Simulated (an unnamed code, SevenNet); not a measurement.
For CdI2 (P3m1, No. 156, 9 atoms in the cell; start mp-570437; a measured phase of this formula has another space group), the machine-learned potential SevenNet-0 (trained on PBE and PBE+U data) gives:

```
Quantity                Value
-------------------  --------
lattice parameter a   4.337 Å
lattice parameter c  23.377 Å
```

**Question.** What does PBE-D3(BJ) (unnamed code, PAW) give for the same quantities?

**Answer.** 
- lattice constant a: 4.242 Å (shrinks by 2.2 %)
- lattice parameter c: 20.475 Å (falls by 12 %)

Changes are worked out from the printed values.

Unless a cell is named, each level is at its own relaxed cell (SevenNet-0 42.31, PBE-D3(BJ) 35.45 Å³/atom).

Caveats: the layers are stacked alike at both levels, but the gaps between them are wider with SevenNet-0, as expected from PBE training data without a dispersion correction; the relaxation could not lower the start's symmetry, so the cell can be a saddle point above a distorted one (SevenNet-0, PBE-D3(BJ)). The unnamed code's density-functional and Hartree–Fock values are scalar-relativistic unless marked +SOC, with PAW data made under PBE.

A start named mp-… is a Materials Project structure, which need not be a measured phase.
